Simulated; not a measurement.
## YN: uniaxial strain ε_zz = +1.50 %

The reference is YN in the rock salt structure (space group Fm-3m, No. 225; a = 4.8198 Å). Axes: x, y, z lie along the cube axes.

Now apply this change: uniaxial strain ε_zz = +1.50 %, all other strain components held at zero; the atoms relax in the strained cell.

Method: plane-wave PAW DFT at the LDA level (unnamed code 420 eV), no spin-orbit coupling. Γ-centred 12×12×12 mesh, Fermi–Dirac width 0.05 eV.

* **Volume per atom**: 14.21 Å³ (base 14.00 Å³)
* **Space group**: I4/mmm (No. 139) (base Fm-3m (No. 225))
* **Shortest interatomic distance**: 2.410 Å (base 2.410 Å)
* **Energy relative to the base (free energy F)**: +3.5 meV/atom
* **Band gap**: zero (base zero)
* **Valley order (the lowest conduction-band minima on the path, energy above the VBM, named in the base's zone)**: X along [100] 0.02 eV; X along [001] 0.06 eV (base X along ⟨100⟩ 0.02 eV)
* **Stress (xx, yy, zz, yz, xz, xy; compression positive)**: (-1.3, -1.3, -5.1, 0.0, 0.0, 0.0) GPa (rough)

Without a gap, meshes like the base's 12×12×12 leave anisotropic stresses uncertain by several tenths of a GPa, and small strain energies with them. Stability against distortions was not tested. The final runs are not spin-polarised. Gaps under 0.05 eV, about the width of the smearing, are given as zero. A zero or small gap of YN can be the functional's error rather than a property of the material.
